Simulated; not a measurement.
Consider this model of amorphous C₅₄N₆H₈.

```
C27H4N3
1.0
    9.04101     0.00000     0.00000
    0.00000     9.04101     0.00000
    0.00000     0.00000     9.04101
C N H
54 6 8
Direct
  0.60806   0.86249   0.67599
  0.46373   0.55789   0.88833
  0.10864   0.59434   0.42609
  0.62458   0.70167   0.64609
  0.76807   0.48151   0.67807
  0.22209   0.40544   0.59258
  0.59321   0.21997   0.76911
  0.21742   0.49389   0.45796
  0.49490   0.09079   0.28927
  0.50146   0.58969   0.61167
  0.12018   0.80465   0.27869
  0.08500   0.64124   0.02604
  0.20501   0.09725   0.22163
  0.19830   0.25905   0.59974
  0.49536   0.44904   0.13321
  0.56139   0.75781   0.04426
  0.90176   0.10156   0.48810
  0.18793   0.85478   0.14381
  0.01531   0.70181   0.49601
  0.28378   0.98348   0.16151
  0.27686   0.47548   0.72443
  0.55604   0.89550   0.12277
  0.41863   0.54243   0.73110
  0.85711   0.87234   0.57860
  0.18592   0.76212   0.01785
  0.76446   0.10517   0.58197
  0.02057   0.59840   0.16979
  0.18220   0.49464   0.83497
  0.76721   0.63534   0.63705
  0.51093   0.43451   0.96400
  0.69769   0.23173   0.63742
  0.48691   0.52980   0.45541
  0.74493   0.56144   0.13867
  0.51143   0.09392   0.77517
  0.04682   0.84335   0.41515
  0.33685   0.89344   0.80601
  0.88721   0.52395   0.20312
  0.48525   0.94722   0.74578
  0.36297   0.44744   0.21999
  0.35626   0.49198   0.37113
  0.70935   0.68797   0.06132
  0.61757   0.49299   0.21222
  0.95416   0.95330   0.48504
  0.99916   0.21095   0.42874
  0.44355   0.98452   0.17951
  0.15885   0.19206   0.45983
  0.73360   0.94963   0.62715
  0.26164   0.16155   0.35311
  0.61729   0.49668   0.37236
  0.74674   0.42996   0.42633
  0.87227   0.42274   0.33127
  0.89085   0.72162   0.59009
  0.31645   0.78982   0.91344
  0.44687   0.69940   0.95921
  0.74738   0.37582   0.58077
  0.10244   0.51669   0.93966
  0.98354   0.32935   0.34697
  0.41202   0.16313   0.38175
  0.11870   0.64641   0.27945
  0.60829   0.32968   0.88331
  0.21100   0.19967   0.70417
  0.08649   0.10192   0.20150
  0.24272   0.96236   0.77396
  0.80136   0.76147   0.03278
  0.66550   0.93162   0.16000
  0.69524   0.39786   0.84282
  0.61491   0.09978   0.30487
  0.25964   0.41166   0.16970
```

These are PBE, scalar-relativistic without spin-orbit coupling (plane waves to 420 eV, PAW) values and carry that method's errors. Neutral PBE cell, which sets geometry, pressure and energy: sampling: a 2×2×2 Γ-centred mesh; Fermi-Dirac width 0.05 eV; no spin polarisation.

The cell was made by melting and quenching with the CHGNet potential and then relaxed with DFT. N atoms were pushed apart during the dynamics, to hinder bonds among them. The hot cell started wider than the set density and was brought back towards it in steps. It is the lowest in DFT energy of 2 quenches. It is a model cell: composition and starting density were chosen by hand, and all elements were melted together. No dispersion term was used. The quench was far faster than any real one, so the model tends to hold more defects than a real film. Values belong to this one cell and scatter from quench to quench. The volume was free in the relaxation, at fixed shape.

**Question.** Give the pressure and the spacing of the highest filled and lowest empty levels.

**Answer.** 
| Property | Value |
|---|---|
| Pressure on a 2×2×2 Γ-centred mesh | 0.02 GPa |
| Largest force and stress component on that mesh (the relaxation ran on one k-point at (1/4, 1/4, 1/4)) | 0.37 eV/Å and 3.3 GPa |
| Gap on a 2×2×2 Γ-centred mesh (PBE) | within the smearing (under twice its width) |

**Question.** At PBE and the zone centre, how localised are the states just below and above the Fermi level (participation number: the atoms over which a state spreads)?

**Answer.** The highest filled state is spread over 36.7 atoms' worth, largest on C21, with weights by element (charge in smoothed Voronoi cells) C 0.88, N 0.09, H 0.02. The lowest empty state is spread over 24.8 atoms' worth, largest on C50, with weights by element (charge in smoothed Voronoi cells) C 0.89, N 0.07, H 0.04.

The levels at the Fermi energy are partly filled. A closed spacing in one fast-quenched cell at PBE doesn't show the material to be a metal.

Bonds are counted up to C-C 1.78 Å, C-N 1.68 Å, C-H 1.30 Å, N-N 1.70 Å, N-H 1.30 Å, H-H 0.90 Å. Two cations that share two anions don't count as bonded, nor two that share one unless they lie closer than C-C 1.63 Å.

A PBE run started with 1 μB on atoms that lack a bond or may hold spare charge lost its moments; other starts weren't tried.
